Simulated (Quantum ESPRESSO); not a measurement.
σxx against uniaxial strain in fcc Ir (space group 225): C11 (Quantum ESPRESSO, PBE)

```xyz
1
Lattice="0.0000 1.9355 1.9355 1.9065 0.0000 1.9355 1.9065 1.9355 0.0000" Properties=species:S:1:pos:R:3 pbc="T T T"
Ir     0.0000     0.0000     0.0000
```

Method: PBE, GBRV 1.5 ultrasoft (PBE) pseudopotentials (plane waves; Quantum ESPRESSO). Settings: ecutwfc = 52 Ry; ecutrho = 416 Ry; occupations = smearing; smearing = fd; degauss = 0.0036749 Ry; potentials = {Ir: ir_pbe_v1.2.uspp.F.UPF}; K_POINTS = automatic 38 38 38 0 0 0; conv_thr = 1e-10 Ry. The cell above is the first row's. The rows stretch one cube axis (x) by the strain ε and hold the other two. Stress is positive in tension. In all rows the k mesh is held.

```csv
ε (%),σxx (GPa)
-1.5,-8.52
-1.0,-5.38
-0.5,-2.32
0.0,0.65
0.5,3.52
1.0,6.29
1.5,8.96
2.0,?
```

Fit σxx of the 7 rows that show it with a parabola. Least squares gives σxx = 0.648 + 5.8300·ε - 0.1905·ε². Residuals (row less fit): 0.006, -0.007, -0.005, 0.002, 0.005, 0.003, -0.004; standard error 0.006 (degrees of freedom: 4). The slope at ε = 0, 5.8300 GPa per cent, gives C11 ≈ 100 × 5.8300 = 583 GPa, for the static lattice.

Problem. Predict the withheld σxx at ε = 2.0 from the fit, and compare with the calculation.

Solution. σxx = 0.648 + 5.8300 × 2.0 - 0.1905 × 2.0² = 11.546 GPa. The calculation gives 11.54 GPa, 0.006 GPa below the prediction (under 0.05 % of the range of σxx in the table). The row lies outside the fitted rows, so this is an extrapolation. From the scatter of the fitted rows alone, a prediction at this place has a standard error of 0.012 GPa, so the miss is 0.5 times that.

Carrying the step between the two nearest rows on in a straight line would have given 11.63, off by 0.09; series whose last step already gives the withheld value aren't shown. The reference cell has the volume at which an earlier scan in this program and functional put its minimum by a fit. The unstrained cell stands at a pressure of -0.65 GPa, and the constants belong to that pressure. Spin polarisation is off. Spin-orbit coupling is off. Without a gap such slopes are sensitive to mesh and smearing. Cutoffs and mesh are single choices, not tested for convergence of this quantity. Series with a scatter that would blur these digits, or in which a gap closes, are not shown. Strain series were run only where this level's volume lies within 10 % of a first guess from the measured size.
